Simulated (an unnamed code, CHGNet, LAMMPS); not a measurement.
# Rutile RuO₂, lattice parameter a

Reference value: 4.497 Å (measured, room temperature, no zero-point or thermal correction; as tabulated in Hiroi (2015), arXiv:1503.02262).

```csv
level (code),value (Å)
"ionic model grimes2000 (shell model, LAMMPS)",4.447
CHGNet 0.3.0,4.518
LDA (unnamed code),(withheld)
PBE (unnamed code),(withheld)
PBEsol (unnamed code),(withheld)
PBE-D3(BJ) (unnamed code),4.499
PBE-D4 (unnamed code),4.496
r²SCAN-D4 (unnamed code),4.471
HSE06 (unnamed code),4.447
```

Task: Some entries are withheld; supply them.

Result: 
- LDA (unnamed code), value (Å): 4.427
- PBE (unnamed code), value (Å): 4.523
- PBEsol (unnamed code), value (Å): 4.466

Differences against the reference: ionic model grimes2000 -1.11 %, CHGNet 0.3.0 +0.47 %, LDA -1.56 %, PBE +0.58 %, PBEsol -0.69 %, PBE-D3(BJ) +0.04 %, PBE-D4 -0.02 %, r²SCAN-D4 -0.58 %, HSE06 -1.11 %.

Leaving aside ionic model grimes2000 (such potentials are often fitted to it): The reference is not for a static lattice or low temperature, so close values are not ranked against it.

The measured value isn't corrected to a static lattice, so vibrations enter the comparison. The crystal itself was run without spin with LDA, PBE, PBEsol, PBE-D3(BJ), PBE-D4, r²SCAN-D4, HSE06; a magnetic state was not tried in these runs. PBE-D3(BJ), PBE-D4, r²SCAN-D4, HSE06: the run has no spin polarisation, so it can have missed a magnetic state. PBE-D4, r²SCAN-D4: a distance lies near a switch of the dispersion term, which can move the cell. Cutoffs and k meshes differ between the levels. The unnamed code's density-functional and Hartree–Fock values are scalar-relativistic unless marked +SOC, with PAW data made under PBE.

Empirical potentials (ionic model grimes2000) are fitted to chosen data: where that held the value shown, agreement is built in, and what lay outside the fit can be far off. Machine-learned potentials (CHGNet 0.3.0) are trained on DFT data: a solid inside that data is no test of them.

Differences are worked out from the printed values.
